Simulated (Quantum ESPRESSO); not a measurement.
Output of a Quantum ESPRESSO run (abridged):

```
     Message from routine setup:
     using ibrav=0 with symmetry is DISCOURAGED, use correct ibrav instead
     G-vector sticks info
     --------------------
     sticks:   dense  smooth     PW     G-vecs:    dense   smooth      PW
     Sum        2355    1157    369               155151    54785    9727

     bravais-lattice index     =            0
     lattice parameter (alat)  =      12.3631  a.u.
     unit-cell volume          =    1148.4694 (a.u.)^3
     number of atoms/cell      =           12
     number of atomic types    =            3
     number of electrons       =       122.00
     number of Kohn-Sham states=           73
     kinetic-energy cutoff     =      50.0000  Ry
     charge density cutoff     =     400.0000  Ry
     scf convergence threshold =      1.0E-10
     mixing beta               =       0.3000
     number of iterations used =            8  plain     mixing
     Exchange-correlation= SLA  PW   PSX  PSC
                           (   1   4  10   8   0   0   0)

     crystal axes: (cart. coord. in units of alat)
               a(1) = (   0.968535  -0.248879   0.000000 )
               a(2) = (   0.968535   0.248879   0.000000 )
               a(3) = (  -0.338569   0.000000   1.260676 )

     reciprocal axes: (cart. coord. in units 2 pi/alat)
               b(1) = (  0.516244 -2.009007  0.138643 )
               b(2) = (  0.516244  2.009007  0.138643 )
               b(3) = ( -0.000000  0.000000  0.793225 )

     ./ni_pbesol_v1.4.uspp.F.UPF
     Pseudo is Ultrasoft + core correction, Zval = 18.0
     Using radial grid of  865 points,  6 beta functions with:
     Q(r) pseudized with 10 coefficients,  rinner =    0.980   0.980   0.980
                                                       0.980   0.980

     ./p_pbesol_v1.5.uspp.F.UPF
     Pseudo is Ultrasoft + core correction, Zval =  5.0
     Using radial grid of  903 points,  6 beta functions with:
   [... lines left out ...]
         6        P      tau(   6) = (   1.2658672   0.0000000   0.1949888  )
         7        P      tau(   7) = (   1.8353250   0.0000000   0.2435375  )
         8        P      tau(   8) = (  -0.2368245   0.0000000   1.0171389  )
         9        W      tau(   9) = (   0.2110563   0.0000000   0.4726780  )
        10        W      tau(  10) = (   1.3874442   0.0000000   0.7879984  )
        11        W      tau(  11) = (   0.5815391   0.0000000   0.1662832  )
        12        W      tau(  12) = (   1.0169614   0.0000000   1.0943932  )

     number of k points=    33  Marzari-Vanderbilt smearing, width (Ry)=  0.0200
                       cart. coord. in units 2pi/alat
        k(    1) = (   0.0860406   0.0000000   0.1553113), wk =   0.0370370
        k(    2) = (   0.0860406   0.0000000  -0.3735053), wk =   0.0370370
        k(    3) = (   0.0860406   0.0000000  -0.1090970), wk =   0.0370370
   [... 30 lines left out ...]

     Dense  grid:   155151 G-vectors     FFT dimensions: (  80,  80, 108)

     Smooth grid:    54785 G-vectors     FFT dimensions: (  60,  60,  75)

     Initial potential from superposition of free atoms

     starting charge     117.5978, renormalised to     122.0000

     negative rho (up, down):  2.576E-01 0.000E+00
     Self-consistent Calculation

     iteration #  1     ecut=    50.00 Ry     beta= 0.30
     Davidson diagonalization with overlap
     ethr =  1.00E-02,  avg # of iterations =  3.8

     negative rho (up, down):  2.556E-01 0.000E+00

     total energy              =   -1411.35316343 Ry
     estimated scf accuracy    <      17.59843450 Ry

     iteration #  2     ecut=    50.00 Ry     beta= 0.30
     Davidson diagonalization with overlap
     ethr =  1.00E-02,  avg # of iterations =  2.8

     negative rho (up, down):  2.600E-01 0.000E+00

     total energy              =   -1415.28025708 Ry
     estimated scf accuracy    <       2.89048112 Ry

     iteration #  3     ecut=    50.00 Ry     beta= 0.30
     Davidson diagonalization with overlap
     ethr =  2.37E-03,  avg # of iterations =  2.0

     negative rho (up, down):  2.620E-01 0.000E+00

     total energy              =   -1415.55900648 Ry
     estimated scf accuracy    <       0.57230652 Ry

   [... 14 blocks of this kind left out ...]

     iteration # 18     ecut=    50.00 Ry     beta= 0.30
     Davidson diagonalization with overlap
     ethr =  2.84E-12,  avg # of iterations =  1.8

     negative rho (up, down):  2.689E-01 0.000E+00

     total energy              =   -1415.66046674 Ry
     estimated scf accuracy    <          2.1E-10 Ry

     iteration # 19     ecut=    50.00 Ry     beta= 0.30
     Davidson diagonalization with overlap
     ethr =  1.70E-13,  avg # of iterations =  5.8

     negative rho (up, down):  2.689E-01 0.000E+00
     End of self-consistent calculation

          k = 0.0860 0.0000 0.1553 (  6820 PWs)   bands (ev):

   -87.0469 -86.9888 -57.9834 -57.9734 -57.9611 -57.9543 -47.6854 -47.6536
   -47.6528 -47.6058 -47.5712 -47.3395 -22.3717 -22.3613 -22.3117 -22.3027
   -22.2250 -22.2152 -22.1784 -22.1775 -22.1138 -22.0913 -22.0537 -22.0338
     2.1089   3.3215   4.2516   4.5600   5.2412   5.5635   8.3056   8.8956
     9.5897   9.8545  10.8780  11.4763  11.6081  11.8741  11.9604  12.0760
    12.4158  12.5327  12.5923  12.7558  13.0915  13.3347  13.4774  13.5399
    13.5406  13.9694  14.0086  14.1803  14.1837  14.5674  14.6512  14.9557
    15.4088  15.4178  15.8051  16.2784  16.5457  16.6479  16.7704  16.8586
    17.4116  17.4863  18.0782  18.3840  18.5110  18.7190  18.8390  19.3181
    19.5384

          k = 0.0860 0.0000-0.3735 (  6819 PWs)   bands (ev):

   -87.0469 -86.9888 -57.9831 -57.9742 -57.9600 -57.9549 -47.6854 -47.6536
   -47.6528 -47.6058 -47.5712 -47.3395 -22.3737 -22.3434 -22.3307 -22.3082
   -22.2145 -22.2027 -22.1914 -22.1798 -22.1119 -22.0924 -22.0522 -22.0351
     2.5081   2.6368   4.4312   4.7381   5.2245   5.4772   8.8354   9.0732
     9.2018   9.2933  11.1562  11.6223  11.6357  11.8827  12.0090  12.2794
    12.3954  12.5562  12.6786  12.6893  12.8656  13.0251  13.4210  13.6103
    13.6696  13.7715  13.9278  14.0429  14.2133  14.4218  14.6149  14.9123
    15.5174  15.7784  15.8945  16.3019  16.3318  16.7131  16.7833  17.0589
    17.2389  17.8270  17.9290  18.2617  18.5663  18.7528  19.1751  19.2247
    19.3987

   [... 31 blocks of this kind left out ...]

     the Fermi energy is    16.2585 ev

!    total energy              =   -1415.66046674 Ry
     estimated scf accuracy    <          5.6E-11 Ry
     smearing contrib. (-TS)   =       0.00175456 Ry
     internal energy E=F+TS    =   -1415.66222130 Ry

     The total energy is F=E-TS. E is the sum of the following terms:
     one-electron contribution =    -656.40599630 Ry
     hartree contribution      =     393.77378833 Ry
     xc contribution           =    -270.59358493 Ry
     ewald contribution        =    -882.43642841 Ry

   [... lines left out ...]

     Forces acting on atoms (cartesian axes, Ry/au):

     atom    1 type  1   force =     0.00000000    0.00000000    0.00000000
     atom    2 type  1   force =     0.00000000    0.00000000    0.00000000
     atom    3 type  2   force =     0.00161587    0.00000000   -0.00001724
     atom    4 type  2   force =    -0.00161587    0.00000000    0.00001724
     atom    5 type  2   force =    -0.00140127    0.00000000    0.00180216
     atom    6 type  2   force =     0.00140127    0.00000000   -0.00180216
     atom    7 type  2   force =    -0.00052469    0.00000000   -0.00036595
     atom    8 type  2   force =     0.00052469    0.00000000    0.00036595
     atom    9 type  3   force =    -0.00102191    0.00000000    0.00141920
     atom   10 type  3   force =     0.00102191    0.00000000   -0.00141920
     atom   11 type  3   force =    -0.00022007    0.00000000   -0.00212512
     atom   12 type  3   force =     0.00022007    0.00000000    0.00212512

     Total force =     0.005631     Total SCF correction =     0.000012

     negative rho (up, down):  2.689E-01 0.000E+00
          total   stress  (Ry/bohr**3)                   (kbar)     P=      -67.82
  -0.00047269   0.00000000   0.00001737          -69.54        0.00        2.55
   0.00000000  -0.00046088   0.00000000            0.00      -67.80        0.00
   0.00001737   0.00000000  -0.00044950            2.55        0.00      -66.12

   JOB DONE.
```

What input produced this log?

Other spellings and defaults could give the same log, and not every line can be read from it. The input that was run (DFT, PBEsol, plane waves, GBRV 1.5 ultrasoft (PBESOL) pseudopotentials):

```fortran
&CONTROL
   calculation = 'scf'
   prefix = 'pwscf'
   outdir = './out'
   pseudo_dir = './'
   tprnfor = .true.
   tstress = .true.
/
&SYSTEM
   ibrav = 0
   nat = 12
   ntyp = 3
   ecutwfc = 50
   ecutrho = 400
   occupations = 'smearing'
   smearing = 'cold'
   degauss = 0.019992
/
&ELECTRONS
   conv_thr = 1e-10
   mixing_beta = 0.3
/
ATOMIC_SPECIES
Ni    58.6934  ni_pbesol_v1.4.uspp.F.UPF
P     30.9738  p_pbesol_v1.5.uspp.F.UPF
W    183.8400  w_pbesol_v1.2.uspp.F.UPF
CELL_PARAMETERS {angstrom}
   6.33641500    -1.62823500     0.00000000
   6.33641500     1.62823500     0.00000000
  -2.21500700     0.00000000     8.24768600
ATOMIC_POSITIONS {crystal}
Ni    0.00000000    0.00000000    0.50000000
Ni    0.50000000    0.50000000    0.00000000
P     0.62598000    0.62598000    0.56518000
P     0.37402000    0.37402000    0.43482000
P     0.31947000    0.31947000    0.84533000
P     0.68053000    0.68053000    0.15467000
P     0.98124000    0.98124000    0.19318000
P     0.01876000    0.01876000    0.80682000
W     0.17449000    0.17449000    0.37494000
W     0.82551000    0.82551000    0.62506000
W     0.32327000    0.32327000    0.13190000
W     0.67673000    0.67673000    0.86810000
K_POINTS {automatic}
6 6 3  1 1 1
```

The starting cell comes from a database of computed structures (which also holds hypothetical and non-ambient phases and stackings), without a prior relaxation at this level. Spin polarisation is off, so a magnetic state, if there is one, cannot be reached. With a pressure of about -7 GPa the cell is away from its equilibrium volume at this level.
